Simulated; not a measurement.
Cell and atoms of amorphous silicon (Si₁₀₀):

```xyz
100
Lattice="12.4529 0.3702 0.0355 0.3702 12.8391 -0.2770 0.0355 -0.2770 12.4079" Properties=species:S:1:pos:R:3 pbc="T T T"
Si     9.3333     7.8052     3.3414
Si    12.3289     8.1745     2.0173
Si    11.4930    12.0671    10.2414
Si     4.2210     1.3195     8.3188
Si     3.0802     1.7990     0.4243
Si     7.9026     3.2278     4.9482
Si     0.4974     6.3010     8.7989
Si     0.6416     9.3934     7.3953
Si    12.4127     8.2593     4.3816
Si     5.5758     4.5632     9.8102
Si     9.5311     5.7187    11.9406
Si     8.8565     9.4415    -0.0982
Si    10.5338     6.7047     1.5810
Si    11.2550     1.4615     1.4038
Si    11.3892     3.1460     9.2545
Si    11.2947     0.8467     8.7842
Si     2.2883     3.1678    11.3125
Si     6.6932    12.6375     0.6945
Si    11.5011     8.1086     7.7215
Si     6.8674     1.1398     4.5831
Si    11.6245     6.2890    10.8802
Si     5.6576    12.6698     9.6506
Si     2.9910     2.1977     4.7816
Si     2.8083    11.5422     9.5280
Si     4.7316     9.7795     6.9730
Si     6.3976     6.8518     9.8997
Si     0.6641     3.0650     7.6448
Si     2.5094     7.1056    12.0421
Si     6.0274     6.4071     4.9980
Si     2.8395     7.0351     9.0130
Si     2.6166     2.9160     9.0060
Si     3.9680    11.4643     5.5346
Si     9.6246     1.0366     7.2051
Si     8.2781     8.8378     6.7211
Si     8.2618     7.4345     8.6051
Si     4.4287     8.4659     0.4247
Si     7.9393     1.6075     8.6762
Si     9.6218    11.9736     2.7691
Si     4.8312    10.4241     9.2963
Si     7.4521     6.3774     3.0869
Si     8.2646    11.9008     4.6996
Si     9.1138     2.5366     1.3869
Si     9.0668     3.4458     9.5789
Si     3.1914     4.3780     5.9697
Si     7.7189     7.1614    11.8044
Si     3.6358    10.2373     1.7500
Si    10.5906    12.0865     0.1381
Si     2.3802     2.8141     2.5447
Si     6.1992     6.9932     1.1373
Si    10.0109     8.9011     9.3406
Si     1.0031     5.1551     6.6969
Si     8.6127     5.2235     8.0353
Si     7.9712    12.3465     9.5074
Si     8.3828    11.4175    11.6997
Si     5.2795     1.0740    11.9964
Si     1.5341     6.1881     1.3756
Si     1.7939    10.8137     0.4169
Si    11.6602     6.0317     5.1581
Si    10.0153     2.8809     5.8614
Si    12.1796    10.5156     1.4204
Si     8.6867     4.2825     2.9966
Si     3.5918     5.1463    11.2518
Si     2.9630    12.5409     7.3716
Si    12.4182     3.2326    11.3372
Si     5.3087    11.7430     2.3867
Si     1.0339     8.8515    11.3200
Si     7.7837     0.8668     2.3864
Si     6.2237     3.2886    11.8041
Si     3.7566     6.0347     4.4059
Si     6.8718     4.6396     6.5000
Si     3.6799     4.8879     8.2803
Si     6.0404     2.9244     7.9950
Si     2.3280    12.5176    11.6688
Si    10.3407     8.0774     5.5935
Si     0.7340    12.6838     6.8127
Si    11.7017    13.0489     3.1036
Si     0.9400     1.6608     5.8105
Si     3.2868     4.9793     2.3668
Si    11.1185     8.5758    11.4234
Si     2.7635    10.0856     3.9429
Si     6.2977     8.7377     5.5029
Si     8.7143     9.8130     2.2763
Si     4.9515     5.0707     0.7158
Si     9.9300    11.6519     6.2975
Si     0.8283    10.3339     9.5091
Si    10.9874     4.9787     3.1602
Si     6.7993    10.3120     3.6797
Si    12.2899     0.9251    11.7197
Si     8.9504    10.6506     8.1533
Si    10.6919     4.8274     7.0097
Si    11.6610     2.2721     4.3834
Si     8.5789     3.5648    11.8971
Si     0.5119    10.7675     3.5777
Si    12.4424     3.3131     2.3932
Si     2.7581     8.4368     7.0684
Si     4.5879     0.4135     4.5508
Si     4.6143     8.3348    10.3979
Si    12.2965     5.3185     0.3793
Si    12.2037    11.1863     5.8202
Si     2.3332     7.9110     4.8348
```

Level of theory: PBE, scalar-relativistic without spin-orbit coupling (plane waves to 420 eV, PAW).

Preparation: random packing, a CHGNet melt and quench, and a DFT relaxation. The hot cell started wider than the set density and was brought back towards it in steps. It is the lowest in DFT energy of 4 quenches. It is a model cell: composition and starting density were chosen by hand, and all elements were melted together. No dispersion term was used. Its density started from a set value of 2.35 and ended at 2.35 g/cm³. Cooling (nominally 58 K/ps over its main leg) ran many orders faster than in experiment, which tends to leave more defects and strain. A cell of this size samples the disorder only roughly. The volume was held where the preparation left it and the shape relaxed, at a PBE pressure of 1.2 GPa. Stress components on the final sampling reach 1.4 GPa. On a 2×2×2 Γ-centred mesh force components of up to 0.14 eV/Å stay, since the relaxation ran on one k-point at (1/4, 1/4, 1/4).

Cut-offs for bonds: Si-Si 2.68 Å.

### Question
Give the coordination numbers, mean bond lengths and angles.

### Answer

```json
{
  "Mean coordination of Si": "4.04 (1 with 3, 94 with 4, 5 with 5)",
  "Mean Si-Si bond": "2.383 Å (spread 0.054 Å, 202 counted)",
  "Bond angle at Si": "mean 108.4°, spread 15.7°"
}
```

### Question
Which atoms depart from the most common coordination of their element?

### Answer
Si10 has 5 (Si26 2.43 Å, Si68 2.45 Å, Si71 2.46 Å, Si72 2.49 Å, Si62 2.52 Å); Si13 has 5 (Si2 2.36 Å, Si86 2.38 Å, Si1 2.40 Å, Si11 2.40 Å, Si98 2.54 Å); Si14 has 5 (Si88 2.33 Å, Si76 2.34 Å, Si42 2.40 Å, Si94 2.41 Å, Si47 2.64 Å); Si58 has 5 (Si86 2.36 Å, Si90 2.41 Å, Si51 2.44 Å, Si74 2.47 Å, Si9 2.48 Å); Si74 has 5 (Si9 2.41 Å, Si19 2.42 Å, Si34 2.47 Å, Si58 2.47 Å, Si1 2.48 Å); Si90 has 3 (Si52 2.35 Å, Si59 2.36 Å, Si58 2.41 Å).
